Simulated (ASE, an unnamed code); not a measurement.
# L1₂ (Cu3Au-type) Cu3Au: properties by level of theory

Reference values: lattice constant a 3.75 Å (measured, temperature not stated, not corrected to a static lattice; as tabulated in Nepal et al. (2019), arXiv:1905.09348); formation enthalpy -0.074 eV/atom (measured, 320 K, not corrected to a static lattice; as tabulated in Nepal et al. (2019), arXiv:1905.09348).

```
level (code)    lattice constant a (Å)  formation enthalpy (eV/atom)
--------------  ----------------------  ----------------------------
EMT (ASE)                        3.708                        -0.010
rVV10 (unnamed code)                   3.806                           ___
HSE06 (unnamed code)                   3.773                           ___
```

### Question
Fill in the missing entries.

### Answer

- rVV10 (unnamed code), formation enthalpy (eV/atom): -0.022
- HSE06 (unnamed code), formation enthalpy (eV/atom): -0.080

Differences from the reference values (errors of the level alone only where the reference is corrected to a static lattice):

```csv
level,lattice constant a (%),formation enthalpy (eV/atom)
EMT,-1.12,+0.064
rVV10,+1.49,+0.052
HSE06,+0.61,-0.006
```

Nearest: lattice constant a, not ranked (reference at room or unstated temperature); formation enthalpy, HSE06 (0.006 eV/atom from the measured value, against 0.052 for rVV10 and 0.064 for EMT).

Empirical potentials (EMT) are fitted to chosen data: where that held the value shown, agreement is built in, and what lay outside the fit can be far off.

Caveats: exact exchange on metals is sensitive to the k mesh and can open a false gap (HSE06). The unnamed code's density-functional and Hartree–Fock values are scalar-relativistic unless marked +SOC, with PAW data made under PBE.

Differences are worked out from the printed values.

The computed numbers hold no vibrational or temperature effects.
